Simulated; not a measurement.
## What isotropic strain −1.33 % does to Ni3N

Consider Ni₃N (space group P6_322, No. 182; a = 4.546 Å, c = 4.240 Å; non-magnetic; a cell from a computed database, its experimental status unchecked).

One thing is altered: every lattice vector is shortened by 1.33 %; the atoms relax in the strained cell.

Level of theory: Kohn–Sham DFT with the PBEsol functional, run with PAW and 420 eV plane waves, no spin-orbit coupling. k-mesh 12×12×11 (Γ-centred); smearing 0.05 eV (Fermi–Dirac).

The volume per atom decreases by 0.373 Å³, from 9.49 Å³ to 9.11 Å³ and the space group stays P6_322 (No. 182). The energy increases by 11 meV/atom and the pressure (mean of the normal stresses, compression positive) goes from zero to 10.3 GPa. The band gap remains zero and the largest internal atomic displacement is 0.014 Å.

Final structure:

```
Ni3N
1.0
    4.48546     0.00000     0.00000
   -2.24273     3.88453     0.00000
    0.00000     0.00000     4.18377
Ni N
6 2
Direct
  0.00000   0.67389   0.50000
  0.32611   0.00000   0.00000
  0.32611   0.32611   0.50000
  0.00000   0.32611   0.00000
  0.67389   0.00000   0.50000
  0.67389   0.67389   0.00000
  0.66667   0.33333   0.75000
  0.33333   0.66667   0.25000
```

Stability against distortions was not tested. Starting moments died away, wholly or in part, for the base; another magnetic solution may exist. The final runs are not spin-polarised.
